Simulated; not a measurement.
**A computed series for BaSnO3: response to strain**

Start from BaSnO3 in the cubic perovskite structure (space group Pm-3m, No. 221; a = 4.122 Å). Axes: x, y, z lie along the cube axes.

Strains are applied to the cell and any free atomic positions relax; under biaxial strain the out-of-plane vector relaxes too; under stress the whole cell relaxes.

Level of theory: PBEsol, PAW, cutoff 420 eV, no SOC, earlier PAW set.

Notes on the quantities. energy relative to the base: free energy F; pressure: mean of the normal stresses, compression positive.

| case | energy relative to the base | shortest interatomic distance | band gap | pressure |
|---|---|---|---|---|
| base | 0 meV/atom | 2.061 Å | 0.86 eV | 0.01 GPa |
| biaxial strain −0.93 %, plane normal [001], relaxed out of plane | +2.5 meV/atom | 2.042 Å | 1.01 eV | 2.08 GPa |
| biaxial strain +1.13 %, plane normal [001], relaxed out of plane | +3.4 meV/atom | 2.048 Å | 0.66 eV | -2.25 GPa |
| biaxial strain +0.21 %, plane normal [110], relaxed out of plane | +0.1 meV/atom | 2.062 Å | 0.82 eV | -0.43 GPa |
| uniaxial strain ε_yy = +2.16 % | +5.4 meV/atom | 2.061 Å | 0.59 eV | -2.96 GPa |
| uniaxial strain ε_zz = +3.47 % | +13 meV/atom | 2.061 Å | 0.43 eV | -4.50 GPa |
| tensor shear ε_xy = −3.19 % | +17 meV/atom | 2.061 Å | 0.73 eV | 0.32 GPa |
| uniaxial stress, 8 GPa compression along z | (withheld) | (withheld) | (withheld) | – |

Question: What belongs in the blanks?

Answer: 
- uniaxial stress, 8 GPa compression along z, energy relative to the base: +9.7 meV/atom
- uniaxial stress, 8 GPa compression along z, shortest interatomic distance: 2.002 Å
- uniaxial stress, 8 GPa compression along z, band gap: 1.04 eV

Beyond what the load breaks, stability against distortions was not tested.
